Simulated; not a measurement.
Brucite Mg(OH)₂ (model structure) was calculated with LDA (PAW).

Rigid layers of the crystal as relaxed at this level are moved apart or together:

| run | k mesh | layer repeat (Å) | energy against free layers (meV/Å²) | gap on the mesh (eV) |
|---|---|---|---|---|
| 1 | 12×12×8 | 4.47 | -42.36 | 4.618 |
| 2 | 12×12×8 | 4.62 | -40.23 | 4.359 |
| 3 | 12×12×8 | 4.77 | -36.22 | 4.100 |
| 4 | 12×12×8 | 4.97 | -29.79 | 3.771 |
| 5 | 12×12×6 | 5.27 | -20.48 | 3.346 |
| 6 | 12×12×6 | 5.77 | -9.33 | 2.853 |
| 7 | 12×12×6 | 6.77 | -0.66 | 2.514 |
| 8 | 12×12×4 | 8.77 | 1.19 | 2.752 |

The lowest energy of these points lies at a layer repeat of 4.47 Å, the shortest one run. The energy is still falling there, so the scan doesn't bracket the minimum. The small positive energy at 8.77 Å shouldn't be read as a repulsion between layers: they are held in the shape they have in the crystal, which leaves forces on their atoms once they are apart.

A model structure was made by putting elements into a prototype or built by hand; here it ended with the formula and space group of a phase in our tables.

The program is a first-principles code.
